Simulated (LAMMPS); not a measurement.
LAMMPS 22 Jul 2025, classical MD, BKS: SiO2, 3000 atoms.

task: MD, nve
potential: BKS
copies of the repeat unit: 5×5×5
shape (slab and sphere leave vacuum in the box): bulk
steps: 2000
timestep: 1 fs
thermo: 50
kspace_style: pppm
kspace_accuracy: 0.0001
pair cutoff: 10 Å
newton: on (default)
atom_modify sort (bins of 2 Å where set): 1000 (default)
comm_style: brick (default)
kspace_modify: order 5 diff ik (default)
box: 36.5 × 36.5 × 36.5 Å
start: generated ideal β-cristobalite lattice, warmed in an untimed run

All runs start from one configuration, warmed at this fixed volume for 1000 steps under a thermostat at 600 K. The run at a skin of 2 Å has a mean temperature of 607 K and a mean pressure of -1.1 GPa.

One run each, on a shared machine, so no times are given.

With neigh_modify every 1 delay 0 check yes, skins of 0.1, 0.3, 0.5, 1, 1.5, 2, 3 Å were run. Further schedules:
- skin 0.3 Å, every 20 delay 0 check no
- skin 1 Å, every 100 delay 0 check no
- skin 1 Å, every 10 delay 0 check yes
- skin 0.3 Å, every 1 delay 10 check yes
- skin 2 Å, every 100 delay 0 check no
- skin 1 Å, every 1 delay 10 check yes
- skin 1 Å, every 20 delay 0 check no

A schedule rebuilds too seldom if it shows a dangerous build, rebuilds less often than the check at every step does at that skin, or fails.

### Question
Which schedules rebuild too seldom by this rule, and how do rebuilds depend on the skin?

### Answer
With the check at every step the rebuilds are 765 at 0.1 Å, 294 at 0.3 Å, 173 at 0.5 Å, 72 at 1 Å, 33 at 1.5 Å, 17 at 2 Å, 3 at 3 Å. Too seldom: skin 0.3 Å, every 20 delay 0 check no; skin 1 Å, every 100 delay 0 check no; skin 1 Å, every 10 delay 0 check yes; skin 0.3 Å, every 1 delay 10 check yes. The other schedules with check no pass by their total count only, which doesn't prove them safe: a fixed interval can still be too long at times when an atom moves fast, as at a skin of 2 Å with 20 rebuilds against 17.

```csv
setting,rebuilds,dangerous builds,list entries an atom,change of the total energy (meV/atom)
"skin 0.1 Å, every 1 delay 0 check yes",765,—,133,−0.088
"skin 0.3 Å, every 1 delay 0 check yes",294,—,142,−0.088
"skin 0.5 Å, every 1 delay 0 check yes",173,—,152,−0.088
"skin 1 Å, every 1 delay 0 check yes",72,—,176,−0.088
"skin 1.5 Å, every 1 delay 0 check yes",33,—,196,−0.088
"skin 2 Å, every 1 delay 0 check yes",17,—,221,−0.088
"skin 3 Å, every 1 delay 0 check yes",3,—,278,−0.088
"skin 0.3 Å, every 20 delay 0 check no",100,not counted,142,−0.090
"skin 1 Å, every 100 delay 0 check no",20,not counted,176,−0.088
"skin 1 Å, every 10 delay 0 check yes",65,0,176,−0.088
"skin 0.3 Å, every 1 delay 10 check yes",200,200,142,−0.088
"skin 2 Å, every 100 delay 0 check no",20,not counted,221,−0.088
"skin 1 Å, every 1 delay 10 check yes",72,0,176,−0.088
"skin 1 Å, every 20 delay 0 check no",100,not counted,176,−0.088
```

Where the energy changes as in the checked runs, the late rebuilds cost nothing that shows in this run. List entries are as LAMMPS prints them (Ave neighs/atom).
